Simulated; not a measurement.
# A self-consistent single point of a (001) slab of AuAl2 (cut from a parent of space group no. 225; 12 atoms in the cell) with the unnamed code

Level of theory: revPBE, PAW files made with PBE (plane waves; the unnamed code).

Input as run:

Unnamed-code input:
```yaml
# Al2Au
crystal:
  lattice:
    - [4.242641, 0.000000, 0.000000]
    - [-4.242641, 4.242641, 0.000000]
    - [0.000000, 0.000000, 26.500000]
  atoms:
    - { symbol: Al, position: [0.527009, 0.006885, 0.415083] }
    - { symbol: Al, position: [0.487195, 0.497519, 0.413809] }
    - { symbol: Al, position: [0.507302, 0.513989, 0.303355] }
    - { symbol: Al, position: [0.514557, -0.003900, 0.304307] }
    - { symbol: Al, position: [0.505541, -0.023596, 0.644386] }
    - { symbol: Al, position: [0.526805, 0.504694, 0.640816] }
    - { symbol: Al, position: [0.463385, 0.490066, 0.526142] }
    - { symbol: Al, position: [0.505858, 0.027720, 0.529566] }
    - { symbol: Au, position: [0.003894, 0.001654, 0.469531] }
    - { symbol: Au, position: [0.948394, 0.467546, 0.362126] }
    - { symbol: Au, position: [0.024849, 0.021261, 0.696097] }
    - { symbol: Au, position: [0.985212, 0.496163, 0.581575] }
basis:
  ecutwfc: 30.9 Ry
kpoints:
  mp_grid: { grid: [7, 5, 1] }
hamiltonian:
  xc: revpbe
  pseudopotentials: { paw: { folder: ./paw }, kind: paw }
scf:
  occupations: { method: gaussian, width: 0.0073 Ry }
output:
  forces: true
  eigenvalues: true
  stress: true
```

Output, abridged:

```
WARN dft: RAYON_NUM_THREADS=1 ignored (pool sized by the plan → 1); use --threads N
Pseudopotentials: kind: paw
Pseudopotential: Al, paw, valence charge 3
Pseudopotential: Au, paw, valence charge 19
Crystal: 12 atoms, lattice volume = 477.000 Å³
Basis set: ecut = 420.4159175005146 eV, 9297 PW (Γ), exchange–correlation on 60×90×360 points (8 copies of the dense FFT grid, shifted against one another)
Bands: 62, of which v1, the nominal top of the filled ones, is band 50 counted from 1 (49 counted from 0)
Symmetry: 1 space group operations
Space group: P1 (ITA 1), of the structure as read, at distance tolerance 7.8e-5 Å
k-points: 18 of 35 (time reversal used)
PAW frozen core: Al, regenerated for the run's functional, and the local potential with it
PAW frozen core: Au, regenerated for the run's functional, and the local potential with it
Initial density: superposition of atomic densities (neutral atoms: chi_scale 0, normalization atom)
Initial wavefunctions: pseudopotential atomic-orbital guess
Eigensolver: davidson
Functional: x = revpbe(κ = 1.245, μ = 0.2195149727645171), c = pbe(β = 0.06672455060314922)
SCF iter   1: F=—  HF=-56968.469248 eV  |F-HF|=—  |Δ(HF+E_count)|=         —  Δρ=5.74e-2  dr2=2.59e1  ethr=3.10e-3  ⟨swp⟩=11.5  Hψ=5854  notcnv=0  defer=4
all-band conjugate gradients solve this SCF's bands
preconditioner: auto → LDOS
SCF iter   2: F=—  HF=-56968.186250 eV  |F-HF|=—  |Δ(HF+E_count)|=   2.83e-1  Δρ=5.28e-2  dr2=1.62e1  ethr=3.10e-3  ⟨swp⟩=4.0  Hψ=3103  notcnv=0  defer=95
SCF iter   3: F=—  HF=-56964.002816 eV  |F-HF|=—  |Δ(HF+E_count)|=    4.18e0  Δρ=8.45e-3  dr2=4.70e-1  ethr=3.10e-3  ⟨swp⟩=3.1  Hψ=3058  notcnv=0  defer=96
SCF iter   4: F=—  HF=-56963.912519 eV  |F-HF|=—  |Δ(HF+E_count)|=   9.03e-2  Δρ=2.60e-3  dr2=4.50e-2  ethr=4.70e-4  ⟨swp⟩=2.1  Hψ=2083  notcnv=0  defer=96
SCF iter   5: F=—  HF=-56963.908618 eV  |F-HF|=—  |Δ(HF+E_count)|=   3.90e-3  Δρ=6.90e-4  dr2=4.30e-3  ethr=4.50e-5  ⟨swp⟩=2.0  Hψ=1601  notcnv=0  defer=96
SCF iter   6: F=—  HF=-56963.909804 eV  |F-HF|=—  |Δ(HF+E_count)|=   1.19e-3  Δρ=2.92e-4  dr2=1.13e-3  ethr=4.30e-6  ⟨swp⟩=2.0  Hψ=1615  notcnv=0  defer=96
SCF iter   7: F=—  HF=-56963.909819 eV  |F-HF|=—  |Δ(HF+E_count)|=   1.57e-5  Δρ=7.39e-5  dr2=5.17e-5  ethr=1.13e-6  ⟨swp⟩=2.1  Hψ=1595  notcnv=0  defer=96
SCF iter   8: F=—  HF=-56963.909761 eV  |F-HF|=—  |Δ(HF+E_count)|=   5.83e-5  Δρ=2.16e-5  dr2=4.42e-6  ethr=5.17e-8  ⟨swp⟩=2.2  Hψ=1666  notcnv=0  defer=96
SCF iter   9: F=—  HF=-56963.909764 eV  |F-HF|=—  |Δ(HF+E_count)|=   2.60e-6  Δρ=8.06e-6  dr2=4.53e-7  ethr=4.42e-9  ⟨swp⟩=2.0  Hψ=1645  notcnv=0  defer=96
SCF iter  10: F=-56963.909764 eV  HF=-56963.909764 eV  |F-HF|=4.75e-8  |Δ(HF+E_count)|=   5.23e-7  Δρ=3.07e-6  dr2=8.13e-8  ethr=1.00e-10  ⟨swp⟩=19.6  Hψ=6426  notcnv=0
SCF 1 converged in 10 iterations: F = -56963.909764 eV  dr2 = 8.13e-8
SCF converged after 10 iterations
Free energy (F): -56963.909764 eV
Harris-Foulkes:  -56963.909764 eV  (|F-HF|=4.75e-8)
Internal energy: -56963.886864 eV  (E = F + TS)
E sigma→0 (E₀):  -56963.898314 eV
Entropy (-TS):   -0.022901 eV (-1.908 meV/atom)
Fermi energy:    2.940661 eV
--- Per-component energies (eV) ---
  E_band       = -2317.235182
  E_kinetic    = 2485.223580
  E_local      = -80589.499504  (includes V_loc(G=0)·N_el)
  E_nonlocal   = 450.996138
  E_hartree    = 39106.308170
  E_xc         = -1166.118477
  E_vxc        = -1281.560577  (∫ρ·V_xc dr)
  E_paw        = -42727.965348  (= ΣΔE_a)
  E_vpaw       = -1595.008731  (= ΣTr[D̂ρ^β])
  E_aug_tail   = 0.006491  (compensation charges beyond the density's cutoff)
  E_ewald      = 25477.413622
  E_core_change = -0.251537  (= ΣΔE_core)
  E_smearing   = -0.022901  (= −TS)
  E_closure    = 0.000000  (closes the sum)
  Σ components = -56963.909764   (vs F -56963.909764, Δ=0.00e0)
--- Forces (eV/Å), atoms counted from 1 ---
  atom   1  Al    -0.64413473    -1.05078244     0.41901151
  atom   2  Al     0.02052872     0.19334954     0.23362000
  atom   3  Al    -0.06706642     0.01292916    -0.27918479
  atom   4  Al    -0.04525211    -0.42739167    -0.43089029
  atom   5  Al    -0.73330103     0.36451063    -0.11987713
  atom   6  Al    -0.43866802     0.08401256     0.22054849
  atom   7  Al     0.43755837     0.47822989    -0.01447560
  atom   8  Al     0.28926224    -1.17505105    -0.61667833
  atom   9  Au     0.04909985    -0.34914330     0.59224124
  atom  10  Au     0.32358707     1.42624413    -0.92456157
  atom  11  Au     0.55690749    -0.22926208    -0.08836358
  atom  12  Au     0.25148000     0.67233189     1.00857023
  max |Σ_I F_I| component: 3.98e-5 eV/Å
--- Stress (GPa, compression-positive) ---
        2.264031      -0.006349       0.097303
       -0.006349       2.101726       0.175806
        0.097302       0.175806       2.252143
  P = ⅓ Tr σ = 2.2060 GPa (22.060 kbar)
  The stress holds the Pulay correction. Without it, at fixed plane waves, as pw.x and ABINIT print it: P = 2.1868 GPa
--- Band table (eV; the first three rows and the last of 18) ---
  k-point 0: bands = ["-104.4735", "-104.4337", "-104.3752", "-103.3672", "-55.8309", "-55.8138", "-55.8014", "-55.7900", "-55.7591", "-55.7267", "-55.7054", "-55.6974", "-55.6542", "-54.7718", "-54.7316", "-54.7011", "-7.5327", "-6.8238", [...]
  k-point 1: bands = ["-104.4735", "-104.4337", "-104.3752", "-103.3672", "-55.8310", "-55.8139", "-55.8015", "-55.7900", "-55.7591", "-55.7267", "-55.7055", "-55.6974", "-55.6542", "-54.7717", "-54.7317", "-54.7011", "-7.1949", "-6.5203", [...]
  k-point 2: bands = ["-104.4735", "-104.4337", "-104.3752", "-103.3672", "-55.8312", "-55.8140", "-55.8015", "-55.7901", "-55.7592", "-55.7267", "-55.7058", "-55.6975", "-55.6542", "-54.7717", "-54.7320", "-54.7011", "-6.2851", "-5.8374", [...]
  k-point 17: bands = ["-104.4735", "-104.4337", "-104.3752", "-103.3672", "-55.8312", "-55.8139", "-55.8019", "-55.7900", "-55.7595", "-55.7268", "-55.7056", "-55.6975", "-55.6544", "-54.7719", "-54.7318", "-54.7013", "-5.6833", "-5.3047", [...]
```

The run converged in 10 iterations.

The starting cell has typed, rounded lattice constants, without a prior relaxation at this level. The slab is cut from that crystal, and its faces are unrelaxed. Its atoms were displaced at random. Spin-orbit coupling is off. The two faces of this cut differ, and no dipole correction was used. Forces in this geometry exceed 1 eV/Å.
